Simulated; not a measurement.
AlP under load (space group I-4m2), PBE with spin-orbit coupling, rigid bands. Condition of this run: uniaxial stress along [001] of 1.4 GPa (compression positive) (the target of the relaxation). Band gap 1.43 eV, N_c = 6.30e18 cm⁻³ and N_v = 1.71e19 cm⁻³ at 300 K, conductivity masses along x (a = (0.00, 2.75, 2.69) Å; b = (2.75, 0.00, 2.69) Å; c = (2.75, 2.75, 0.00) Å) of 0.276 mₑ (electrons) and 0.669 mₑ (holes). Take k_BT = 0.02585 eV.

Problem. A film of it is 2 nm thick, with its normal along the direction named. Estimate the confinement energies in an infinite well.

Solution. ħ²π²/(2m t²) = 0.376 eV·nm²/(m/mₑ × t²) gives 341 meV for electrons and 141 meV for holes, so the gap would widen to about 1.91 eV. Finite barriers and nonparabolic bands lower this, and with several valleys or bands the heaviest mass along the normal sets the lowest level, not this average.

Problem. Find the intrinsic carrier density and the intrinsic Fermi level.

Solution. n_i = √(N_c N_v) exp(−E_g/2k_BT) = 1.04e19 × exp(−27.66) = 1.0e7 cm⁻³. The level lies (k_BT/2) ln(N_v/N_c) = 13 meV from mid-gap (positive towards the conduction band). Each 0.1 eV added to the gap lowers n_i by a factor of 6.9.

Problem. What built-in voltage has an abrupt junction with N_A = 1e16 and N_D = 1e17 cm⁻³, all dopants ionised?

Solution. V_bi = E_g/e − (k_BT/e) ln(N_c N_v/(N_A N_D)) = 1.43 − 0.02585 × 11.59 = 1.13 V, for the computed gap.

Rigid bands with the computed gap; masses take one relaxation time for all states. Geometry: cell and atoms relaxed with PBEsol.
